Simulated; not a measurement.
A self-consistent single point of CaF₂ (Fm-3m, 3 atoms in the cell) with the unnamed code.

Computed with HSE06, default PAW files made with PBE (plane waves; the unnamed code).

```xyz
3
Lattice="0.0000 2.7354 2.7354 2.7354 0.0000 2.7354 2.7354 2.7354 0.0000" Properties=species:S:1:pos:R:3 pbc="T T T"
Ca     0.0000     0.0000     0.0000
F      4.1031     4.1031     4.1031
F      1.3677     1.3677     1.3677
```

Reference input (self-consistent single point, DFT, HSE06, plane waves, default PAW files made with PBE): basis.ecutwfc = 420 eV; kpoints.mp_grid.grid = 7 7 7; hamiltonian.xc = hse06; hamiltonian.pseudopotentials = {kind: paw} (the program's default PAW files); scf.occupations.method = fixed. This run's input differs from it in these lines:

Unnamed-code input:
```diff
@@ -13,3 +13,3 @@
 kpoints:
-  mp_grid: { grid: [7, 7, 7] }
+  mp_grid: { grid: [8, 8, 8] }
 hamiltonian:
```

Output (repeated stretches shortened):

```
   [... inner SCF lines left out ...]
SCF 1 stopped early in 2 iterations: F = -3439.806552 eV  dr2 = 5.54e-6
Functional: x = pbe(κ = 0.804, μ = 0.2195149727645171) + 0.25 (exact − pbe) at short range (hse, ω = 0.20786987370883472 Å⁻¹), c = pbe(β = 0.06672455060314922); HSE06 as pw.x's `hse` composes it (authors' and Libxc's form: `xc: wpbeh`)
Exchange kernel: α = 0.2500, screened, ω = 0.2079 Å⁻¹, Wigner–Seitz truncation, v(0) = 1046.9296 eV·Å³, q-mesh 8×8×8, nearest image of the exchange supercell L = 30.95 Å, pair-density grid 18×18×18, without the augmentation charges, whose exchange [...]
SCF 2 stopped early in 7 iterations: F = -3440.370138 eV  dr2 = 3.11e-7
hybrid outer 1: dexx = +9.758e-3 eV, tail = 1.42e-5 eV
Exchange kernel: α = 0.2500, screened, ω = 0.2079 Å⁻¹, Wigner–Seitz truncation, v(0) = 1046.9296 eV·Å³, q-mesh 8×8×8, nearest image of the exchange supercell L = 30.95 Å, pair-density grid 18×18×18, without the augmentation charges, whose exchange [...]
SCF 3 converged in 3 iterations: F = -3440.370299 eV  dr2 = 3.53e-9
hybrid outer 2: dexx = +2.822e-7 eV, tail = 1.35e-8 eV, Δε = 9.94e-4 eV (about 3.20e-5 eV left of the loop's levels)
the search or the solves at the SCF's close seem to have found levels that the self-consistency loop had missed (the run counts 1) …
hybrid SCF converged: 2 outer / 10 inner (+2 warm-up), last move |dexx| = 2.82e-7 eV, tail = 1.35e-8 eV
Stability not checked (fock_operator)
Free energy (F): -3440.370300 eV
Frozen-core exchange: fock
Internal energy: -3440.370300 eV  (E = F + TS)
E sigma→0 (E₀):  -3440.370300 eV
Fermi energy:    1.669819 eV
--- Forces (eV/Å), atoms counted from 1 ---
  atom   1  Ca    -0.00000000     0.00000000     0.00000000
   [... zero for the other atoms too ...]
--- Stress (GPa, compression-positive) ---
       -0.143634      -0.000000      -0.000000
       -0.000000      -0.143634       0.000000
        0.000000      -0.000000      -0.143634
  P = ⅓ Tr σ = -0.1436 GPa (-1.436 kbar)
  The stress holds the Pulay correction. Without it, at fixed plane waves, as pw.x and ABINIT print it: P = -0.4136 GPa
```

The run converged, with 12 iterations in all over 3 SCF loops. Against the reference run the free energy stays essentially unchanged (within 1 meV/atom), the pressure hardly changes (-0.15 to -0.14 GPa) and the gap on the mesh goes from 9.369 to 9.338 eV.

The starting cell comes from a database of computed structures (which also holds hypothetical and non-ambient phases and stackings), without a prior relaxation at this level. Its lattice was rescaled by a random factor within 2.5 % of one. The unnamed code's pressure includes its estimate of the finite-basis (Pulay) stress.

Cost on one core of a shared machine: roughly 50 s.
